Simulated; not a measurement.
```xyz
32
Lattice="4.6752 0.0000 0.0000 0.0000 7.6654 0.0000 0.0000 0.0000 31.7376" Properties=species:S:1:pos:R:3 pbc="T T T"
Mg     0.0000     0.0095     0.0218
Te     0.0000     2.8541     0.0687
Mg     2.3376     3.8420     1.3270
Te     2.3376     6.6897     1.2858
Mg     2.3376     0.0056     3.9341
Te     2.3376     2.8599     3.9776
Mg     0.0000     3.8394     5.2502
Te     0.0000     6.6930     5.2069
Mg     0.0000     0.0080     7.8551
Te     0.0000     2.8618     7.8993
Mg     2.3376     3.8407     9.1712
Te     2.3376     6.6945     9.1270
Mg     2.3376     0.0067    11.7761
Te     2.3376     2.8603    11.8193
Mg     0.0000     3.8383    13.0922
Te     0.0000     6.6926    13.0487
Mg     0.0000     0.0093    15.6992
Te     0.0000     2.8570    15.7404
Mg     2.3376     3.8422    17.0045
Te     2.3376     6.6868    16.9575
Cd     2.3376     0.0150    19.6541
Te     2.3376     2.8919    19.6568
Cd     0.0000     3.8483    21.0120
Te     0.0000     6.7214    21.0066
Cd     0.0000     0.0216    23.7049
Te     0.0000     2.8926    23.7105
Cd     2.3376     3.8543    25.0590
Te     2.3376     6.7253    25.0534
Cd     2.3376     0.0156    27.7519
Te     2.3376     2.8887    27.7573
Cd     0.0000     3.8477    29.1098
Te     0.0000     6.7246    29.1071
```

Calculation: PBE (plane waves to 420 eV, PAW). No spin–orbit coupling; with elements this heavy it can move edges by tenths of an eV. Its k-point mesh 5×3×1, Fermi–Dirac width 0.01 eV.

This cell holds two materials in layers. Name them, and give its gap and band alignment.

A (10-10) superlattice of 5 layers of MgTe and 3 of CdTe (both in the wurtzite type), in-plane lattice that of CdTe; the cell holds Mg10Te16Cd6 (MgTe and CdTe held in this type, which need not be the stable form). Offsets are the edge of CdTe less that of MgTe.
```
Property                                                                                           Value
-----------------------------------------------------------------------  -------------------------------
strain of bulk MgTe held on this lattice, in plane and along the normal  +1.44 and +2.21 %, then -1.71 %
PBE gap of the superlattice over the mesh and listed points off it                               1.18 eV
valence offset, CdTe less MgTe (PBE)                                                            +0.47 eV
```
